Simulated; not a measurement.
The structure below was relaxed with PBEsol/PAW, without spin-orbit coupling, at pressure 2.1 GPa.

```
InSb
1.0
    0.00000     3.21188     3.21188
    3.21188     0.00000     3.21188
    3.21188     3.21188     0.00000
In Sb
1 1
Direct
  0.00000   0.00000   0.00000
  0.25000   0.25000   0.25000
```

Task: Find the space group and the Wyckoff positions.

Result: Space group F-43m (No. 216); a = 6.4238 Å, b = 6.4238 Å, c = 6.4238 Å, α = 90.00°, β = 90.00°, γ = 90.00°

| atom | site | symmetry | x | y | z |
|---|---|---|---|---|---|
| In | 4a | -43m | 0.0000 | 0.0000 | 0.0000 |
| Sb | 4c | -43m | 0.2500 | 0.2500 | 0.2500 |

Task: Describe the coordination.

Result: The crystal has 8 atoms in its conventional cell. Lattice parameters: a = 6.424 Å, b = 6.424 Å, c = 6.424 Å, α = 90.00°, β = 90.00°, γ = 90.00°. In is surrounded by 4 Sb at 2.782 Å (tetrahedral). Sb has 4 In at 2.782 Å (tetrahedral). (Neighbours: up to the widest gap in distance over summed covalent radii, below 1.35, at either atom; cation-cation and far metal-metal contacts left out.)

Spin-orbit coupling, missing from the scalar runs, can matter with Sb. Load acts through the strain it causes; cell and atoms are relaxed under it. No phonon test of stability was made. Tetrahedral semiconductors of this kind turn to denser phases somewhere between about 1 and 50 GPa; those were not computed, so compressed cells here can lie past the real transition. The final runs are not spin-polarised. The cell was made from InSb in the zinc blende structure (space group F-43m, No. 216) by this change: pressure 2.1 GPa.
